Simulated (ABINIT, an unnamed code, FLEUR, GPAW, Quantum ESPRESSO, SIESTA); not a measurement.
**MgH2 (P4_2/mnm, 6 atoms in the cell) computed with different codes at matched settings**

Self-consistent single point.

```
CELL_PARAMETERS angstrom
      4.53220     0.00000     0.00000
      0.00000     4.53220     0.00000
      0.00000     0.00000     3.02965
ATOMIC_POSITIONS crystal
  Mg 0.50000 0.50000 0.50000
  Mg 0.00000 0.00000 0.00000
  H  0.69557 0.69557 0.00000
  H  0.30443 0.30443 0.00000
  H  0.80443 0.19557 0.50000
  H  0.19557 0.80443 0.50000
```

Shared settings, as the unnamed code writes them: kpoints.mp_grid.grid = 4 4 6; scf.occupations.method = fixed. Potentials and cutoffs stand in the table.

```
code                                                                                                                                model  pressure (GPa)  largest force (eV/Å)  gap on the mesh (eV)           cutoff
----------------  -----------------------------------------------------------------------------------------------------------------------  --------------  --------------------  --------------------  ---------------
ABINIT                                                                                                        PBE, PAW (JTH v2.0 PBE PAW)           -0.69                 0.004                 3.842            30 Ha
GPAW                                                                                         PBE, GPAW PAW datasets PBE (gpaw-data 1.0.1)           -0.70                 0.005                 3.850           850 eV
FLEUR                                                                        PBE, all-electron FLAPW (FLEUR), scalar-relativistic valence               –                 0.003                 3.843  Kmax 4.4 1/bohr
unnamed                                                                                                            PBE, default PAW files           -0.75                 0.005                 3.847           420 eV
Quantum ESPRESSO                                                                           PBE, GBRV 1.5 ultrasoft (PBE) pseudopotentials           -0.64                 0.003                 3.842            40 Ry
SIESTA            GGA PBE, numerical atomic orbitals DZP, PseudoDojo PBE standard norm-conserving potentials (rewritten from UPF to PSML)            1.08                 0.011                 3.700      grid 400 Ry
```

A dash marks a value that a program does not give, or that is left out as unsure.

Gaps are read on the mesh. The band edges can fall between its points, so each value is an upper bound to that program's full gap. A denser mesh can miss the edges by more, as 6 6 9 does here, and the values are not converged in the mesh.

The spread over the programs that give each value: pressure within 1.83 GPa; largest force within 0.008 eV/Å; gap on the mesh within 0.150 eV.

SIESTA uses small atom-centred bases, whose incompleteness enters pressures, forces and empty levels differently from a plane-wave cutoff. FLEUR treats all electrons, but the usual bases taken here (sphere radii, linearisation, local orbitals, empty states) were not tested for convergence, so the values are no reference for the others. The unnamed code's pressure is given at a fixed set of plane waves, as the other plane-wave codes print theirs; with its correction for the finite basis it is -0.63 GPa. In the pressure, SIESTA (by 1.78) lies more than 1 GPa from the median of the plane-wave programs. In the gap, SIESTA (by 0.145) lies more than 0.12 eV from the median of the plane-wave programs.

On the base mesh (6 6 9) the same programs gave: the unnamed code pressure -0.76 GPa, gap on the mesh 3.873 eV; Quantum ESPRESSO pressure -0.64 GPa, gap on the mesh 3.868 eV; ABINIT pressure -0.70 GPa, gap on the mesh 3.869 eV; GPAW pressure -0.70 GPa, gap on the mesh 3.875 eV; FLEUR gap on the mesh 3.870 eV; SIESTA pressure 1.08 GPa, gap on the mesh 3.812 eV.

The starting cell comes from a database of computed structures (which also holds hypothetical and non-ambient phases and stackings), without a prior relaxation at this level. Its lattice was rescaled by a random factor within 2.5 % of one.

Left out of this page: CP2K (on another mesh).

Keys are those of the unnamed code.
